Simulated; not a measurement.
A structure of antimonene monolayer (antimonene a predicted or substrate-bound sheet, here free) off equilibrium:

```
CELL_PARAMETERS angstrom
      4.08000     0.00000     0.00000
     -2.04000     3.53338     0.00000
      0.00000     0.00000    19.64000
ATOMIC_POSITIONS crystal
  Sb 0.33333 0.66667 0.45825
  Sb 0.66667 0.33333 0.54175
```

Level of theory: PBE+D3(BJ) (plane waves to 420 eV, PAW). Scalar-relativistic, without spin–orbit coupling. Its k-point mesh 9×9×1, Fermi–Dirac width 0.01 eV.

**Question.** What forces act on the atoms (eV/Å, in the order given)?

**Answer.** 
```csv
atom,Fx,Fy,Fz
Sb1,0.000,0.000,-0.054
Sb2,0.000,0.000,0.054
```
